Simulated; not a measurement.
## hcp Ti (1 0 0) on germanium (0 0 1), 2 C added to 5 surface sites at each interface (film strained to the substrate, faces as cut)

A periodic stack without vacuum, hcp Ti (1 0 0) on germanium (0 0 1), 2 C added to 5 surface sites at each interface (film strained to the substrate, faces as cut): substrate slab Ge60, film Ti48C4, surface cells [[0, -1], [5, 1]] and [[2, 0], [3, 3]], film strained by -2.0 and +3.2 %, faces Ge/Ge and Ti/Ti as cut (like faces can put a slab off its formula).

The start was prepared with a machine-learned potential, and the result is one local minimum, with the in-plane cell held and forces under 0.04 eV/Å; the film can end far from its bulk form.

All values below come from PBE (plane waves to 420 eV, PAW). Spin–orbit coupling is left out; the runs are not spin-polarised; PBE gaps are too small against experiment. Its k-point mesh 5×2×1, Fermi–Dirac width 0.05 eV.

```
Quantity                                                                                     Result
--------------------------------------------------------------------------------  -----------------
interface area                                                                              82.9 Å²
period                                                                                      26.61 Å
gaps between the outermost planes at the two interfaces                           -0.11 and -0.11 Å
Ge–Ti contacts across the interfaces within 1.22 times the sum of covalent radii    77, mean 2.82 Å
C–Ge contacts across the interfaces within 1.22 times the sum of covalent radii      6, mean 2.09 Å
slope of the mean potential energy in the substrate                                  -2.8 MV/cm × e
```

```xyz
112
Lattice="5.7597 0.0004 0.0577 8.6413 14.3981 -0.1974 2.3957 0.2457 26.6349" Properties=species:S:1:pos:R:3 pbc="T T T"
Ge    14.6101    18.1421    -0.7760
Ge     3.4585     2.4848     1.1949
Ge     6.6093     5.5067     1.1676
Ge     8.3406     8.3115     2.3503
Ge    11.4270    12.2526     0.4988
Ge     2.0948     0.5457     0.3218
Ge     3.3467     4.2928    -0.6862
Ge     8.2369     8.5712    -0.1688
Ge     9.0027    11.4593     1.1253
Ge    13.4873    14.0748    -0.2658
Ge    12.0802    13.8154     3.7677
Ge     6.2695     2.1409     4.0225
Ge     9.1645     4.9982     4.0312
Ge     6.2921     7.6752     3.7116
Ge     9.0506    10.4862     3.4835
Ge     4.8965     0.7438     2.4133
Ge     7.5874     3.7148     2.6506
Ge    10.2542     6.5481     2.4196
Ge     5.5870     9.4034     0.6887
Ge    10.0854    13.5609     2.2255
Ge    14.8964    13.7017     6.5726
Ge     3.3885     2.2521     6.9324
Ge     6.2474     5.0623     6.8300
Ge     9.2093     8.0145     6.5872
Ge    12.0775    10.8553     6.5775
Ge     2.0314     0.8230     5.4505
Ge     4.8191     3.5924     5.4219
Ge     7.6943     6.4475     5.3752
Ge    10.7272     9.4052     5.0544
Ge    13.5131    12.1649     5.0279
Ge    11.9985    13.7709     9.5293
Ge     6.2206     2.2791     9.8033
Ge     9.0597     5.2398     9.6511
Ge    12.0299     8.0423     9.6028
Ge     9.1971    10.8626     9.3756
Ge     4.8484     0.7760     8.3020
Ge     7.6512     3.6930     8.3395
Ge    10.5547     6.6081     8.1805
Ge     7.7164     9.4225     8.0076
Ge    10.6337    12.3219     7.9809
Ge    14.9364    13.6588    12.4580
Ge     3.2787     2.4511    12.6286
Ge     6.1281     5.2705    12.5607
Ge     9.2810     7.9498    12.5842
Ge    12.1246    10.8807    12.2330
Ge     7.6804     0.8465    11.2734
Ge     4.6880     3.8432    11.0877
Ge     7.6670     6.6826    11.1324
Ge    10.5143     9.4741    10.9657
Ge    13.5706    12.3166    10.8476
Ge    11.0973    15.1163    14.9588
Ge     4.8837     2.3351    14.5590
Ge     8.0135     5.8801    15.4994
Ge    10.6711    10.2601    14.7602
Ge     8.0524    10.6689    15.4578
Ge     5.0484    -0.1442    14.7549
Ge     7.2921     3.6185    14.0083
Ge    10.8251     6.4731    14.5650
Ge     7.2423     9.0168    13.6165
Ge    11.0366    12.6259    13.7097
Ti     6.0520     3.8484    16.3784
Ti     3.1557     3.4646    16.3576
Ti     9.1171     8.2393    15.4051
Ti     6.3796     8.2134    16.0542
Ti    12.0275    12.5824    16.1799
Ti     9.2377    12.8577    16.2912
Ti     4.2914     6.1005    17.2374
Ti     7.2348     5.8250    18.0622
Ti     7.2397    10.4845    17.9841
Ti    10.0709    10.4064    17.4435
Ti     1.5848     0.8672    17.5799
Ti     4.4714     1.0144    17.1365
Ti     4.7287     3.5160    18.7464
Ti     7.6545     3.2965    18.8778
Ti     8.4076     8.2301    18.9595
Ti    11.2225     8.3639    19.1261
Ti    10.7295    12.9477    18.7027
Ti    13.7053    13.1624    18.8123
Ti     9.5193     6.0429    20.2217
Ti     6.6103     6.4002    20.6115
Ti    12.1239    11.2756    20.3224
Ti     9.2508    10.8253    20.1100
Ti     6.1869     1.3150    20.0955
Ti     3.3192     1.0594    19.8728
Ti     9.0450     3.5527    21.3242
Ti     6.0518     3.7827    21.3244
Ti    12.7794     8.9289    21.4570
Ti     9.8834     8.5230    21.5713
Ti    15.2633    13.3422    21.3313
Ti    12.3769    13.4308    21.7980
Ti     8.1892     6.7613    22.9320
Ti    10.8884     6.1286    22.8193
Ti    10.9539    11.0566    22.7564
Ti    13.8878    11.1210    22.8869
Ti     4.8298     1.4045    22.5982
Ti     7.5690     1.6443    22.5286
Ti     7.2513     4.3138    23.6949
Ti     4.3694     3.8553    23.7921
Ti    11.5874     8.5856    23.9934
Ti     8.7092     8.9266    24.5798
Ti    13.6676    13.6814    24.5127
Ti    10.6755    13.6201    23.8964
Ti     7.0875     6.8578    26.0230
Ti     9.8242     6.3996    25.3532
Ti     9.6933    11.3976    25.5237
Ti    12.4209    11.0222    25.3242
Ti     3.1764     1.5967    24.8637
Ti     6.1138     2.0122    25.1582
C     11.8667    10.4440    16.3514
C      6.1022     5.9950    16.2847
C     12.6751     8.9334    25.7859
C     12.3575    12.3542    23.6597
```
